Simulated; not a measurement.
The starting structures come from a database of crystals and need not be the phases stable at ambient conditions.

 Where the default PAW files enter, the runs use the earlier of the program's two default sets.

# Evanescent states of PtS (P4_2/mmc, the cooperite structure, 4 atoms a cell, 18.7 Å³ an atom) along the normal of (001)

Level of theory: r2SCAN (plane waves, PAW).

No gap correction and no spin-orbit coupling.

Energies count from the valence-band top; κ is the least over a 10×10 mesh across the current.

```csv
E (eV),κ (1/Å),where
0.03,0.105,off Γ
0.09,0.112,off Γ
0.15,0.118,off Γ
0.21,___,off Γ
0.27,___,off Γ
0.33,___,off Γ
0.39,___,off Γ
0.45,___,off Γ
0.51,___,off Γ
0.57,___,off Γ
0.63,0.107,off Γ
0.69,0.100,off Γ
0.75,0.073,off Γ
```

Problem. Some entries are withheld; supply them.

Solution. 
- 0.21, κ (1/Å): 0.122
- 0.27, κ (1/Å): 0.126
- 0.33, κ (1/Å): 0.125
- 0.39, κ (1/Å): 0.123
- 0.45, κ (1/Å): 0.121
- 0.51, κ (1/Å): 0.117
- 0.57, κ (1/Å): 0.113
